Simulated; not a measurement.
# Input and output of a self-consistent single point for C (P3m1, 4 atoms in the cell) (unnamed code)

Computed with PBEsol, default PAW files made with PBE (plane waves; the unnamed code).

Input as run:

Unnamed-code input:
```yaml
crystal:
  lattice:
    - [1.23369000, -2.13681400, 0.00000000]
    - [1.23369000, 2.13681400, 0.00000000]
    - [0.00000000, 0.00000000, 6.73013000]
  atoms:
    - { symbol: C, position: [0.00000000, 0.00000000, 0.25742900] }
    - { symbol: C, position: [0.00000000, 0.00000000, 0.75000000] }
    - { symbol: C, position: [0.33333300, 0.66666700, 0.25000000] }
    - { symbol: C, position: [0.66666700, 0.33333300, 0.75000000] }
basis:
  ecutwfc: 420.0 eV
kpoints:
  mp_grid:
    grid: [15, 15, 5]
hamiltonian:
  xc: pbesol
  pseudopotentials:
    kind: paw
scf:
  occupations:
    method: gaussian
    width: 0.1 eV
output:
  forces: true
  eigenvalues: true
  stress: true
```

Output, abridged:

```
WARN the atoms were moved onto the symmetric positions of the space group found under crystal.symmetry.tolerance 1.0e-5 (fractional …
WARN dft: RAYON_NUM_THREADS=1 ignored (pool sized by the plan → 1); use --threads N
Pseudopotentials: kind: paw
Pseudopotential: C, paw, valence charge 4
Crystal: 4 atoms, lattice volume = 35.483 Å³
Basis set: ecut = 420 eV, 665 PW (Γ), exchange–correlation on 36×36×90 points (8 copies of the dense FFT grid, shifted against one another)
Bands: 12, of which v1, the nominal top of the filled ones, is band 8 counted from 1 (7 counted from 0)
Symmetry: 6 space group operations
Space group: P3m1 (ITA 156), of the structure as read, at distance tolerance 3.3e-5 Å
k-points: 119 of 1125 (time reversal used)
PAW frozen core: C, regenerated for the run's functional, and the local potential with it
Initial density: superposition of atomic densities (neutral atoms: chi_scale 0, normalization atom), corrected by the library's trained network
Initial wavefunctions: pseudopotential atomic-orbital guess
Eigensolver: davidson
Functional: x = pbesol(κ = 0.804, μ = 0.12345679012345678), c = pbesol(β = 0.046)
SCF iter   1: F=—  HF=-986.727716 eV  |F-HF|=—  |Δ(HF+E_count)|=         —  Δρ=3.48e-3  dr2=2.72e-3  ethr=1.77e-3  ⟨swp⟩=5.3  Hψ=7609  notcnv=0
all-band conjugate gradients solve this SCF's bands
preconditioner: auto → none
SCF iter   2: F=—  HF=-986.728087 eV  |F-HF|=—  |Δ(HF+E_count)|=   3.71e-4  Δρ=1.99e-3  dr2=1.03e-3  ethr=1.70e-5  ⟨swp⟩=2.1  Hψ=3006  notcnv=0
SCF iter   3: F=—  HF=-986.728180 eV  |F-HF|=—  |Δ(HF+E_count)|=   9.31e-5  Δρ=2.23e-4  dr2=1.92e-5  ethr=6.43e-6  ⟨swp⟩=3.0  Hψ=2436  notcnv=0
SCF iter   4: F=—  HF=-986.728184 eV  |F-HF|=—  |Δ(HF+E_count)|=   3.65e-6  Δρ=1.18e-4  dr2=2.18e-5  ethr=1.20e-7  ⟨swp⟩=2.8  Hψ=2826  notcnv=0
SCF iter   5: F=—  HF=-986.728179 eV  |F-HF|=—  |Δ(HF+E_count)|=   5.19e-6  Δρ=3.85e-5  dr2=1.75e-6  ethr=1.20e-7  ⟨swp⟩=2.1  Hψ=1964  notcnv=0
SCF iter   6: F=-986.728178 eV  HF=-986.728178 eV  |F-HF|=1.91e-8  |Δ(HF+E_count)|=   4.60e-7  Δρ=9.32e-6  dr2=3.45e-8  ethr=6.25e-10  ⟨swp⟩=3.8  Hψ=6043  notcnv=0
SCF 1 converged in 6 iterations: F = -986.728178 eV  dr2 = 3.45e-8
SCF converged after 6 iterations
Free energy (F): -986.728178 eV
Harris-Foulkes:  -986.728178 eV  (|F-HF|=1.91e-8)
Internal energy: -986.727187 eV  (E = F + TS)
E sigma→0 (E₀):  -986.727683 eV
Entropy (-TS):   -0.000991 eV (-0.248 meV/atom)
Fermi energy:    6.831843 eV
--- Per-component energies (eV) ---
  E_band       = -35.946293
  E_kinetic    = 362.071984
  E_local      = -611.074054  (includes V_loc(G=0)·N_el)
  E_nonlocal   = 109.364409
  E_hartree    = 183.799162
  E_xc         = -190.103107
  E_vxc        = -236.270921  (∫ρ·V_xc dr)
  E_paw        = -381.783731  (= ΣΔE_a)
  E_vpaw       = -27.634629  (= ΣTr[D̂ρ^β])
  E_aug_tail   = 0.000032  (compensation charges beyond the density's cutoff)
  E_ewald      = -459.086283
  E_core_change = 0.084402  (= ΣΔE_core)
  E_smearing   = -0.000991  (= −TS)
  E_closure    = 0.000000  (closes the sum)
  Σ components = -986.728178   (vs F -986.728178, Δ=0.00e0)
--- Forces (eV/Å), atoms counted from 1 ---
  atom   1  C      0.00000000     0.00000000    -0.83923597
  atom   2  C      0.00000000    -0.00000000    -0.00212825
  atom   3  C      0.00000000    -0.00000000     0.83024047
  atom   4  C      0.00000000     0.00000000     0.01108800
  max |Σ_I F_I| component: 3.58e-5 eV/Å
--- Stress (GPa, compression-positive) ---
       -4.396702       0.000000      -0.000000
        0.000000      -4.396702       0.000000
        0.000000       0.000000       1.055780
  P = ⅓ Tr σ = -2.5792 GPa (-25.792 kbar)
  The stress holds the Pulay correction. Without it, at fixed plane waves, as pw.x and ABINIT print it: P = -3.1291 GPa
--- Band table (eV; the first three rows and the last of 119) ---
  k-point 0: bands = ["-12.7448", "-12.4407", "-1.7061", "0.2911", "3.8630", "3.8630", "3.8949", "3.8949", "10.8542", "15.1347", "15.1347", "15.1849"]
  k-point 1: bands = ["-12.7176", "-12.4715", "-1.5453", "0.0580", "3.8640", "3.8640", "3.8941", "3.8941", "11.3396", "15.1396", "15.1396", "15.1803"]
  k-point 2: bands = ["-12.6454", "-12.5495", "-1.1035", "-0.4947", "3.8656", "3.8656", "3.8926", "3.8926", "12.6360", "14.4181", "15.1508", "15.1508"]
  k-point 118: bands = ["-5.6893", "-5.6586", "-5.6452", "-5.6276", "-3.7249", "-3.7024", "6.6142", "6.8452", "6.8466", "7.0518", "16.8153", "16.8386"]
```

The run converged in 6 iterations.

The starting cell has typed, rounded lattice constants, without a prior relaxation at this level. Its lattice was rescaled by up to half a per cent. One atom was moved a little off its site on purpose. The unnamed code's pressure includes its estimate of the finite-basis (Pulay) stress. Without the estimate this run gives -3.13 GPa.
